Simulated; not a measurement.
Base system: BeS in the zinc blende structure (space group F-43m, No. 216; a = 4.876 Å). Axes: x, y, z lie along the cube axes.

It is then changed as follows: biaxial strain −1.50 %, plane normal [001], relaxed out of plane (Cartesian); in-plane vectors clamped, the third vector and the atoms free.

Level of theory: Kohn–Sham DFT with the PBE functional, run with PAW and 420 eV plane waves, no SOC.

Task: Give the band edges at the high-symmetry points of the new zone, measured from its valence-band maximum.

Result: 
```json
[
 {"point": "Γ", "valence edge (eV)": "0.00", "conduction edge (eV)": "5.59"},
 {"point": "X", "valence edge (eV)": "-2.75", "conduction edge (eV)": "2.99"},
 {"point": "P", "valence edge (eV)": "-3.39", "conduction edge (eV)": "6.22"},
 {"point": "N", "valence edge (eV)": "-0.96", "conduction edge (eV)": "5.37"},
 {"point": "M", "valence edge (eV)": "-2.56", "conduction edge (eV)": "3.20"},
 {"point": "S", "valence edge (eV)": "-2.06", "conduction edge (eV)": "4.54"},
 {"point": "S₀", "valence edge (eV)": "-2.06", "conduction edge (eV)": "4.54"},
 {"point": "R", "valence edge (eV)": "-3.42", "conduction edge (eV)": "6.40"},
 {"point": "G", "valence edge (eV)": "-3.42", "conduction edge (eV)": "6.40"}
]
```

The gap is 2.99 eV, indirect, Γ → X.

No phonon test of stability was made. Labels are those of the standard path for the cell's own space group.
